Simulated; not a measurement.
Unnamed-code run on a sheet of Te2Pd (3 atoms in the cell): self-consistent single point.

Method: PBE (plane waves, PAW; the unnamed code).

```yaml
crystal:
  lattice:
    - [3.97395, 0.00000, 0.00000]
    - [-1.98697, 3.44154, 0.00000]
    - [0.00000, 0.00000, 17.23105]
  atoms:
    - { symbol: Pd, position: [0.03938, 0.02912, 0.49867] }
    - { symbol: Te, position: [0.31023, 0.65694, 0.59441] }
    - { symbol: Te, position: [0.65039, 0.31395, 0.40692] }
```

Reference input (self-consistent single point, DFT, PBE, plane waves, default PAW files): basis.ecutwfc = 420 eV; kpoints.mp_grid.grid = 10 10 1; hamiltonian.xc = pbe; hamiltonian.pseudopotentials = {kind: paw} (the program's default PAW files); scf.occupations.method = cold; scf.occupations.width = 0.05 eV. This run's input differs from it in these lines:

Unnamed-code input:
```diff
@@ -14,3 +14,4 @@
   mp_grid:
-    grid: [10, 10, 1]
+    grid: [8, 8, 1]
+    shift: [0.5, 0.5, 0.0]
 hamiltonian:
```

Output (repeated stretches shortened):

```
SCF iter   1: F=—  HF=-20933.062319 eV  |F-HF|=—  |Δ(HF+E_count)|=         —  Δρ=2.54e-3  dr2=2.14e-2  ethr=1.77e-3  ⟨swp⟩=9.4  Hψ=4951  notcnv=0
all-band conjugate gradients solve this SCF's bands
preconditioner: auto → LDOS
SCF iter   2: F=—  HF=-20933.061805 eV  |F-HF|=—  |Δ(HF+E_count)|=   5.14e-4  S|Δr|=    0.00e0  Δρ=1.49e-3  dr2=3.52e-3  ethr=4.29e-5  ⟨swp⟩=3.0  Hψ=1827  notcnv=0  defer=21
   [... lines left out ...]
SCF iter   6: F=—  HF=-20933.062393 eV  |F-HF|=—  |Δ(HF+E_count)|=   3.27e-5  S|Δr|=    0.00e0  Δρ=2.94e-5  dr2=4.99e-6  ethr=1.13e-7  ⟨swp⟩=2.0  Hψ=1080  notcnv=0  defer=21
SCF iter   7: F=—  HF=-20933.062394 eV  |F-HF|=—  |Δ(HF+E_count)|=   1.71e-6  S|Δr|=    0.00e0  Δρ=9.10e-6  dr2=3.12e-7  ethr=9.97e-9  ⟨swp⟩=2.4  Hψ=1449  notcnv=0  defer=21
SCF iter   8: F=-20933.062394 eV  HF=-20933.062394 eV  |F-HF|=5.50e-8  |Δ(HF+E_count)|=   8.97e-8  S|Δr|=    0.00e0  Δρ=3.23e-6  dr2=4.90e-8  ethr=2.00e-10  ⟨swp⟩=10.2  Hψ=4359  notcnv=0
SCF 1 converged in 8 iterations: F = -20933.062394 eV  dr2 = 4.90e-8
Stability not checked (fill_not_monotonic)
Free energy (F): -20933.062394 eV
Internal energy: -20933.061432 eV  (E = F + TS)
E sigma→0 (E₀):  -20933.062074 eV
Entropy (-TS):   -0.000962 eV (-0.321 meV/atom)
Fermi energy:    0.764431 eV
--- Forces (eV/Å), atoms counted from 1 ---
  atom   1  Pd    -0.87923797    -0.84335615     0.26823734
  atom   2  Te     0.34075636     0.35255197    -1.08337771
  atom   3  Te     0.53847594     0.49080609     0.81511913
--- Stress (GPa, compression-positive) ---
       -1.663427       0.137281      -0.196598
        0.137281      -1.773578      -0.132118
       -0.196599      -0.132118      -2.091240
  P = ⅓ Tr σ = -1.8427 GPa (-18.427 kbar)
  The stress holds the Pulay correction. Without it, at fixed plane waves, as pw.x and ABINIT print it: P = -1.8544 GPa
```

The run converged in 8 iterations. Against the reference run the free energy stays essentially unchanged (within 1 meV/atom) and the largest force goes from 1.284 to 1.248 eV/Å.

The starting cell was generated: these elements placed on a structure prototype, without a prior relaxation; it need not be a known phase or ordering of this composition. Its atoms were displaced at random. Spin-orbit coupling is off. Spin polarisation is off. Forces in this geometry exceed 1 eV/Å.
